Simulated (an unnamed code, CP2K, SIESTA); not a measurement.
**Code comparison for Ni₂Sn₄Au (P1, 7 atoms in the cell)**

Self-consistent single point, at a second geometry (atoms moved at random). First geometry:

```
Ni2Sn4Au
1.0
    2.11965     1.22378     8.87447
   -2.11965     1.22378     8.87447
    0.00000    -2.44756     8.87447
Ni Sn Au
2 4 1
Direct
  0.40060   0.40060   0.40060
  0.59940   0.59940   0.59940
  0.29951   0.29951   0.29951
  0.70049   0.70049   0.70049
  0.11098   0.11098   0.11098
  0.88902   0.88902   0.88902
  0.50000   0.50000   0.50000
```

Second geometry:
```xyz
7
Lattice="2.1197 1.2238 8.8745 -2.1197 1.2238 8.8745 0.0000 -2.4476 8.8745" Properties=species:S:1:pos:R:3 pbc="T T T"
Ni     0.0616     0.0281    10.6919
Ni    -0.0007    -0.0537    15.9468
Sn    -0.0104     0.0167     7.9214
Sn    -0.0002    -0.0092    18.7343
Sn    -0.0313    -0.0014     2.9207
Sn     0.0166     0.0294    23.6094
Au    -0.0357    -0.0099    13.3575
```

Shared settings, as the unnamed code writes them: kpoints.mp_grid.grid = 4 4 4; scf.occupations.method = fermi_dirac; scf.occupations.width = 0.0073 Ry. Potentials and cutoffs stand in the table.

```json
[
 {"code": "CP2K", "model": "PBEsol, GPW, DZVP-MOLOPT-SR-GTH basis, GTH-PBE potentials (GTH_POTENTIALS)", "ΔF from the first geometry (meV/atom)": "18.0", "pressure (GPa)": "4.71", "largest force (eV/Å)": "–", "cutoff": "grid 600 Ry"},
 {"code": "SIESTA", "model": "GGA PBEsol, numerical atomic orbitals TZP, PseudoDojo PBEsol standard norm-conserving potentials (rewritten from UPF to PSML)", "ΔF from the first geometry (meV/atom)": "16.0", "pressure (GPa)": "-1.14", "largest force (eV/Å)": "0.831", "cutoff": "grid 300 Ry"},
 {"code": "unnamed code", "model": "PBEsol, PAW files made with PBE", "ΔF from the first geometry (meV/atom)": "16.6", "pressure (GPa)": "-0.90", "largest force (eV/Å)": "0.814", "cutoff": "default"}
]
```

Size of the force on each atom (eV/Å): Sizes of forces hide their directions.

```json
[
 {"code": "SIESTA", "Ni1": "0.505", "Ni2": "0.500", "Sn3": "0.624", "Sn4": "0.831", "Sn5": "0.742", "Sn6": "0.406", "Au7": "0.599"},
 {"code": "unnamed code", "Ni1": "0.472", "Ni2": "0.481", "Sn3": "0.618", "Sn4": "0.814", "Sn5": "0.519", "Sn6": "0.398", "Au7": "0.563"}
]
```

A dash marks a value that a program does not give, or that is left out as unsure.

On the unnamed code's run: spin-orbit coupling is off. Spin polarisation is off.

The spread over the programs that give each value: ΔF from the first geometry within 2.0 meV/atom; pressure within 5.85 GPa; largest force within 0.017 eV/Å.

CP2K and SIESTA use small atom-centred bases, whose incompleteness enters pressures, forces and empty levels differently from a plane-wave cutoff. The unnamed code's pressure is given at a fixed set of plane waves, as the other plane-wave codes print theirs.

The shared mesh is coarse (it stands for a supercell whose shortest vector is 17 Å), so the values are not converged in it.

The starting cell comes from a database of computed structures (which also holds hypothetical and non-ambient phases and stackings), without a prior relaxation at this level. For this run, on top of that: atoms moved at random.

Keys are those of the unnamed code.
